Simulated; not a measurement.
**Stackings of MoSe2 on TiS2**

Shifts are of the upper layer in fractions of its own cell; each row is held in its registry by symmetry or ends near it. The vacuum step is the top level less the bottom one. Sheets (TiS2 octahedral (1T); MoSe2 trigonal-prismatic (1H); layers strained to one cell).

Computed with PBE+D3(BJ) (plane waves to 420 eV, PAW). Scalar-relativistic, without spin–orbit coupling; the runs are not spin-polarised. A dipole correction is on.

| registry and contact | space group | spacing (Å) | energy over the lowest (meV/Å²) | vacuum step (eV) |
|---|---|---|---|---|
| antiparallel, no shift; facing Se atop S | P3m1 | 3.43 | 11.1 | -0.54 |
| antiparallel, shifted by (1/3,2/3); facing atoms over hollows or bridges | P3m1 | ___ | 0.0 | -0.59 |
| antiparallel, shifted by (2/3,1/3); facing atoms over hollows or bridges | P3m1 | 2.96 | 3.1 | -0.49 |
| parallel, no shift; facing atoms over hollows or bridges | P3m1 | 2.84 | 0.4 | -0.54 |
| parallel, shifted by (1/3,2/3); facing atoms over hollows or bridges | P3m1 | 2.95 | 3.5 | -0.46 |
| parallel, shifted by (2/3,1/3); facing Se atop S | P3m1 | 3.43 | 11.0 | -0.57 |

Fill in the missing entries.


- antiparallel, shifted by (1/3,2/3); facing atoms over hollows or bridges, spacing (Å): 2.78
